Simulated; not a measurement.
Base system: Si$_{3}$N$_{4}$ (space group I-43d, No. 220; a = 6.455 Å; a cubic form with four-coordinated Si, not the common α or β phase nor the spinel γ phase). Axes: x, y, z lie along the cube axes.

Method: PBEsol, PAW, cutoff 420 eV, no SOC.

The change: every lattice vector is stretched by 1.40 %, atoms relaxed at fixed cell.

**Question.** Predict the stress tensor and what it implies for the stiffness.

**Answer.** Stress of the strained cell less that of the base (GPa, compression positive):
```
 -10.08    0.00    0.00
   0.00  -10.08    0.00
   0.00    0.00  -10.08
```

Then B = −ΔP/(ΔV/V₀) with ΔV/V₀ = 0.0426 gives secant stiffness values (nonlinear terms included at this strain): B ≈ 237 GPa.

As a check, the harmonic strain energy −½ V₀ Δσ:ε is 13 meV/atom; the computed energy rise is 13 meV/atom.

Stability against distortions was not tested.
